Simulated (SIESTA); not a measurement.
# SIESTA run on InP (F-43m, 2 atoms in the cell): self-consistent single point

Computed with GGA PBE, numerical atomic orbitals DZP, PseudoDojo PBE standard norm-conserving potentials (rewritten from UPF to PSML) in SIESTA.

The input file:

```
# files in the folder: In.psml P.psml (PseudoDojo PBE standard)
SystemName  InP
SystemLabel inp

NumberOfAtoms                2
NumberOfSpecies              2
%block ChemicalSpeciesLabel
  1 49 In
  2 15 P
%endblock ChemicalSpeciesLabel
LatticeConstant              1.0 Ang
%block LatticeVectors
     0.000000000    2.935000000    2.935000000
     2.935000000    0.000000000    2.935000000
     2.935000000    2.935000000    0.000000000
%endblock LatticeVectors
AtomicCoordinatesFormat      ScaledCartesian
%block AtomicCoordinatesAndAtomicSpecies
     0.000000000    0.000000000    0.000000000  1
     1.467500000    1.467500000    1.467500000  2
%endblock AtomicCoordinatesAndAtomicSpecies

XC.functional                GGA
XC.authors                   PBE
PAO.BasisSize                DZP
PAO.EnergyShift              0.01 Ry
MeshCutoff                   350 Ry
%block kgrid.MonkhorstPack
    7   0   0  0.0
    0   7   0  0.0
    0   0   7  0.0
%endblock kgrid.MonkhorstPack
OccupationFunction           FD
ElectronicTemperature        20.0 meV

MaxSCFIterations             150
SCF.Mixer.Method             Pulay
SCF.Mixer.Weight             0.25
SCF.Mixer.History            6
SCF.DM.Tolerance             1.0E-04
Diag.ParallelOverK           true
WriteForces                  true
```

Output, abridged:

```
reinit: Reading from file input.fdf

reinit: System Name: InP
reinit: System Label: inp

coor:   Atomic-coordinates input format  =     Cartesian coordinates
coor:                                          (in units of alat)

siesta: Atomic coordinates (Bohr) and species
siesta:      0.00000   0.00000   0.00000  1        1
siesta:      2.77317   2.77317   2.77317  2        2

siesta: System type = bulk

initatomlists: Number of atoms, orbitals, and projectors:      2    31    36

siesta: ******************** Simulation parameters ****************************
redata: Spin configuration                          = none
redata: Time-Reversal Symmetry                      = T
redata: Number of Atomic Species                    =        2
redata: Mesh Cutoff                                 =   350.0000 Ry
redata: Net charge of the system                    =     0.0000 |e|
redata: Min. number of SCF Iter                     =        0
redata: Max. number of SCF Iter                     =      150
redata: SCF convergence failure will abort job
redata: SCF mix quantity                            = Hamiltonian
redata: Mix DM or H after convergence               =   F
redata: Recompute H after scf cycle                 =   F
redata: Mix DM in first SCF step                    =   T
redata: No kicks to SCF
redata: DM Mixing Weight for Kicks                  =     0.5000
redata: Require Harris convergence for SCF          =   F
redata: Harris energy tolerance for SCF             =     0.000100 eV
redata: Require DM convergence for SCF              =   T
redata: DM tolerance for SCF                        =     0.000100
redata: Require EDM convergence for SCF             =   F
redata: EDM tolerance for SCF                       =     0.001000 eV
redata: Require H convergence for SCF               =   T
redata: Hamiltonian tolerance for SCF               =     0.001000 eV
redata: Require (free) Energy convergence for SCF   =   F
redata: (free) Energy tolerance for SCF             =     0.000100 eV
redata: Using DFT-D3 dispersion                     =   F
redata: Using Saved Data (generic)                  =   F
redata: Method of Calculation                       = Diagonalization
redata: Electronic Temperature                      =   232.0904 K
redata: Number of TDED substeps                     =        3
redata: Dynamics option                             = Single-point calculation
redata: Save all siesta data in one NC              =   F
redata: ***********************************************************************

%block SCF.Mixers
  Pulay
%endblock SCF.Mixers

%block SCF.Mixer.Pulay
  # Mixing method
  method pulay
  variant stable

  # Mixing options
  weight 0.2500
  weight.linear 0.2500
  history 6
%endblock SCF.Mixer.Pulay

DM_history_depth set to one: no extrapolation allowed by default for geometry relaxation
Size of DM history Fstack: 1
Total number of electrons:    18.000000
Total ionic charge:    18.000000

* ProcessorY, Blocksize:    1  32

* Orbital distribution balance (max,min):    31    31

 Kpoints in:          196 . Kpoints trimmed:          172

siesta: k-grid: Number of k-points = 172
siesta: k-points from Monkhorst-Pack grid
siesta: k-cutoff (effective) =    14.528 Ang
siesta: k-point supercell and displacements
siesta: k-grid:     7     0     0      0.000
siesta: k-grid:     0     7     0      0.000
siesta: k-grid:     0     0     7      0.000

diag: Algorithm                                     = D&C
diag: Parallel over k                               =   F
diag: Use parallel 2D distribution                  =   F
diag: Parallel block-size                           = 32
diag: Parallel distribution                         =     1 x     1
diag: Used triangular part                          = Lower
diag: Absolute tolerance                            =  0.100E-15
diag: Orthogonalization factor                      =  0.100E-05
diag: Memory factor                                 =  1.0000

superc: Internal auxiliary supercell:     5 x     5 x     5  =     125
superc: Number of atoms, orbitals, and projectors:    250   3875   4500

                        Single-point calculation

superc: Internal auxiliary supercell:     5 x     5 x     5  =     125
superc: Number of atoms, orbitals, and projectors:    250   3875   4500

outcell: Unit cell vectors (Ang):
        0.000000    2.935000    2.935000
        2.935000    0.000000    2.935000
        2.935000    2.935000    0.000000

outcell: Cell vector modules (Ang)   :    4.150717    4.150717    4.150717
outcell: Cell angles (23,13,12) (deg):     60.0000     60.0000     60.0000
outcell: Cell volume (Ang**3)        :     50.5655
new_DM -- step:     1
Initializing Density Matrix...

Attempting to read DM from file... Failed...
DM filled with atomic data:

InitMesh: MESH = 40 x 40 x 40 = 64000
InitMesh: Mesh cutoff (required, used) =   350.000   385.006 Ry

stepf: Fermi-Dirac step function

        iscf     Eharris(eV)        E_KS(eV)     FreeEng(eV)     dDmax    Ef(eV) dHmax(eV)
   scf:    1    -1994.639906    -1995.512198    -1995.512198  1.661042 -3.824269  4.593463
   scf:    2    -1996.391956    -1995.998571    -1995.998571  0.059704 -3.665357  2.519245
   scf:    3    -1996.213483    -1996.139472    -1996.139472  0.061243 -3.809919  0.475938
   scf:    4    -1996.149112    -1996.145097    -1996.145097  0.022563 -3.912135  0.043060
   scf:    5    -1996.144922    -1996.145051    -1996.145051  0.003499 -3.842144  0.072303
   scf:    6    -1996.145201    -1996.145141    -1996.145141  0.003083 -3.886358  0.003063
   scf:    7    -1996.145141    -1996.145141    -1996.145141  0.000047 -3.886594  0.003447
   scf:    8    -1996.145142    -1996.145142    -1996.145142  0.000134 -3.884270  0.000313
   scf:    9    -1996.145142    -1996.145142    -1996.145142  0.000011 -3.884455  0.000013

SCF Convergence by DM+H criterion
max |DM_out - DM_in|         :     0.0000114516
max |H_out - H_in|      (eV) :     0.0000132147
SCF cycle converged after 9 iterations

Using DM_out to compute the final energy and forces

siesta: E_KS(eV) =            -1996.1451

siesta: E_KS - E_eggbox =     -1996.1451

siesta: Atomic forces (eV/Ang):
     1    0.000152    0.000152    0.000152
     2   -0.000152   -0.000152   -0.000152
   Tot   -0.000000   -0.000000   -0.000000
   Max    0.000152
   Res    0.000152    sqrt( Sum f_i^2 / 3N )
   Max    0.000152    constrained

Stress tensor Voigt[x,y,z,yz,xz,xy] (kbar):      -26.85      -26.85      -26.85       -0.13       -0.13       -0.13
(Free)E + p*V (eV/cell)    -1995.2979
Target enthalpy (eV/cell)    -1996.1451

siesta: Program's energy decomposition (eV):
siesta: Ebs     =      -258.465300
siesta: Eions   =      2566.218430
siesta: Ena     =       322.735174
siesta: Ekin    =      1205.690417
siesta: Enl     =      -372.869227
siesta: Eso     =         0.000000
siesta: Edftu   =         0.000000
siesta: DEna    =        15.182930
siesta: DUscf   =         0.550676
siesta: DUext   =         0.000000
siesta: Ex      =      -562.481699
siesta: Ec      =       -38.734982
siesta: Exc     =      -601.216681
siesta: Eharris =     -1996.145142
siesta: Etot    =     -1996.145142
siesta: FreeEng =     -1996.145142

siesta: Stress tensor (static) (eV/Ang**3):
siesta:    -0.016756   -0.000083   -0.000083
siesta:    -0.000083   -0.016756   -0.000083
siesta:    -0.000083   -0.000083   -0.016756

siesta: Cell volume =         50.565501 Ang**3

siesta: Pressure (static):
siesta:                Solid            Molecule  Units
siesta:           0.00018250          0.00018255  Ry/Bohr**3
siesta:           0.01675626          0.01676066  eV/Ang**3
siesta:          26.84649039         26.85354473  kBar
```

The run converged in 9 iterations.

The starting cell has typed, rounded lattice constants, without a prior relaxation at this level. Values carry the incompleteness of an atom-centred basis.
